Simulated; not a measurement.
**A computed series for YOF: pressure series**

Base system: YOF (space group R-3m, No. 166; a = 3.8195 Å, c = 19.1100 Å (hexagonal axes)).

Cell and atoms are relaxed at each pressure.

The values are results of Kohn–Sham DFT with the PBE functional, run with PAW and 420 eV plane waves, scalar-relativistic without spin-orbit coupling, not measurements.

```
pressure (GPa)  volume per atom (Å³/atom)
--------------  -------------------------
0                                  13.413
0.9                                13.322
2.1                                13.205
4.5                                12.988
9                                  12.630
15                                      ?
22.5                               11.796
30                                 11.433
```

Question: Fit the third-order Birch–Murnaghan form P(V) = (3B₀/2)[(V₀/V)^(7/3) − (V₀/V)^(5/3)]·[1 + (3/4)(B₀′ − 4)((V₀/V)^(2/3) − 1)] (squares taken in P) to the rows shown and predict the withheld row.

Answer: Least squares on the printed values gives V₀ = 13.412 Å³/atom, B₀ = 131 GPa, B₀′ = 4.5; this predicts 12.222 Å³/atom, and the run gives 12.223 Å³/atom, in agreement.

Load acts through the strain it causes; cell and atoms are relaxed under it. Stability against distortions was not tested. Competing high-pressure phases were not computed.
